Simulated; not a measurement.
Consider the formation energy of an Al vacancy holding an H2 molecule in Al (fcc, Fm-3m). Reaction: 107 Al (fcc) + H2 (gas) → cell A.

Cell A: a supercell of 108 sites of Al (fcc, Fm-3m) with one Al taken out and two H set evenly on either side of the empty site, 0.91 Å apart, as a stretched H2 molecule; spin state with PBE: run without spin, k-point mesh 3×3×3.
```
CELL_PARAMETERS angstrom
     11.94729     0.00000     0.00000
      0.00000    11.94729     0.00000
      0.00000     0.00000    11.94729
ATOMIC_POSITIONS crystal
  Al 0.00000 0.00028 0.00030
  Al 0.00000 0.16696 0.16667
  Al 0.16715 0.00048 0.16667
  Al 0.16650 0.16645 0.99967
  Al 0.00000 0.00028 0.33304
  Al 0.00000 0.16692 0.49984
  Al 0.16655 0.99989 0.50014
  Al 0.16650 0.16645 0.33366
  Al 0.00000 0.00052 0.66667
  Al 0.00000 0.16692 0.83349
  Al 0.16655 0.99989 0.83319
  Al 0.16690 0.16693 0.66667
  Al 0.00000 0.33333 0.00018
  Al 0.00000 0.49971 0.16667
  Al 0.16731 0.33333 0.16667
  Al 0.16650 0.50022 0.99967
  Al 0.00000 0.33333 0.33316
  Al 0.00000 0.49975 0.49984
  Al 0.16722 0.33333 0.49941
  Al 0.16650 0.50022 0.33366
  Al 0.00000 0.33333 0.66667
  Al 0.00000 0.49975 0.83349
  Al 0.16722 0.33333 0.83392
  Al 0.16690 0.49974 0.66667
  Al 0.00000 0.66638 0.00030
  Al 0.00000 0.83333 0.16667
  Al 0.16715 0.66619 0.16667
  Al 0.16695 0.83333 0.00030
  Al 0.00000 0.66638 0.33304
  Al 0.00000 0.83333 0.49948
  Al 0.16655 0.66678 0.50014
  Al 0.16695 0.83333 0.33304
  Al 0.00000 0.66615 0.66667
  Al 0.00000 0.83333 0.83385
  Al 0.16655 0.66678 0.83319
  Al 0.16718 0.83333 0.66667
  Al 0.33311 0.99983 0.99967
  Al 0.33383 0.16716 0.16667
  Al 0.50000 0.00064 0.16667
  Al 0.50000 0.16777 0.00109
  Al 0.33311 0.99983 0.33366
  Al 0.33317 0.16650 0.50004
  Al 0.50000 0.00055 0.49941
  Al 0.50000 0.16777 0.33225
  Al 0.33360 0.00024 0.66667
  Al 0.33317 0.16650 0.83329
  Al 0.50000 0.00055 0.83392
  Al 0.50000 0.16681 0.66667
  Al 0.33444 0.33333 0.00109
  Al 0.33383 0.49950 0.16667
  Al 0.50000 0.49889 0.00109
  Al 0.33444 0.33333 0.33225
  Al 0.33317 0.50016 0.50004
  Al 0.50000 0.33333 0.50012
  Al 0.50000 0.49889 0.33225
  Al 0.33347 0.33333 0.66667
  Al 0.33317 0.50016 0.83329
  Al 0.50000 0.33333 0.83321
  Al 0.50000 0.49986 0.66667
  Al 0.33311 0.66683 0.99967
  Al 0.33363 0.83333 0.16667
  Al 0.50000 0.66603 0.16667
  Al 0.50000 0.83333 0.00018
  Al 0.33311 0.66683 0.33366
  Al 0.33359 0.83333 0.49984
  Al 0.50000 0.66612 0.49941
  Al 0.50000 0.83333 0.33316
  Al 0.33360 0.66643 0.66667
  Al 0.33359 0.83333 0.83349
  Al 0.50000 0.66612 0.83392
  Al 0.50000 0.83333 0.66667
  Al 0.66689 0.99983 0.99967
  Al 0.66617 0.16716 0.16667
  Al 0.83285 0.00048 0.16667
  Al 0.83350 0.16645 0.99967
  Al 0.66689 0.99983 0.33366
  Al 0.66683 0.16650 0.50004
  Al 0.83345 0.99989 0.50014
  Al 0.83350 0.16645 0.33366
  Al 0.66640 0.00024 0.66667
  Al 0.66683 0.16650 0.83329
  Al 0.83345 0.99989 0.83319
  Al 0.83310 0.16693 0.66667
  Al 0.66556 0.33333 0.00109
  Al 0.66617 0.49950 0.16667
  Al 0.83269 0.33333 0.16667
  Al 0.83350 0.50022 0.99967
  Al 0.66556 0.33333 0.33225
  Al 0.66683 0.50016 0.50004
  Al 0.83278 0.33333 0.49941
  Al 0.83350 0.50022 0.33366
  Al 0.66653 0.33333 0.66667
  Al 0.66683 0.50016 0.83329
  Al 0.83278 0.33333 0.83392
  Al 0.83310 0.49974 0.66667
  Al 0.66689 0.66683 0.99967
  Al 0.66637 0.83333 0.16667
  Al 0.83285 0.66619 0.16667
  Al 0.83305 0.83333 0.00030
  Al 0.66689 0.66683 0.33366
  Al 0.66641 0.83333 0.49984
  Al 0.83345 0.66678 0.50014
  Al 0.83305 0.83333 0.33304
  Al 0.66640 0.66643 0.66667
  Al 0.66641 0.83333 0.83349
  Al 0.83345 0.66678 0.83319
  Al 0.83282 0.83333 0.66667
  H  0.50000 0.33333 0.20471
  H  0.50000 0.33333 0.12862
```

Reference: Al (fcc, Fm-3m), 108 atoms in the cell, the relaxed perfect crystal repeated, atoms not moved again, k-point mesh 3×3×3 on the run's own vectors.

Reference: an isolated H2 molecule (singlet) in a box of 11 × 11 × 13 Å.

Computed with an electronic-structure code (plane waves, PAW), its PAW set soft_1, cutoff 420 eV, 500 eV for r2SCAN. The structures are at rest with PBE+D3(BJ), within the held lattices; other levels are single points on them. Neutral cells; Fermi-Dirac smearing of at most 0.10 eV in the solids, energies taken to zero width. The lattices are those relaxed with PBE+D3(BJ), so at other levels the solids can be strained, which adds to the spread. Larger cells are relaxed from a start prepared with the learned potential CHGNet, on a coarser mesh till forces fall under 0.03 eV/Å, which some starts already meet. A dispersion term (D3(BJ), or D4 for r2SCAN) was computed beside these levels and is taken off wherever the name lacks it. Space groups of crystals are read within 0.01 Å. No zero-point or thermal terms. The structures are the rest points that the relaxations reached, not proven lowest. Values are for these cell sizes. Mesh and cell size may move defect energies by 0.1 eV or more. Cell A has symmetry P4/mmm within 0.02 Å and got no random move, so less symmetric positions, which may lie lower, weren't tried.

### Question
What value does r2SCAN give?

### Answer
1.91 eV, for 107 Al (fcc) + H2 (gas) → cell A.

### Question
What do the other levels give, and how wide is the spread?

### Answer
| Functional | value (eV) | less r2SCAN |
|---|---|---|
| PBE | 1.58 | -0.33 |

The levels shown span 0.33 eV, from PBE (1.58) to r2SCAN (1.91).

The program is an electronic-structure code.
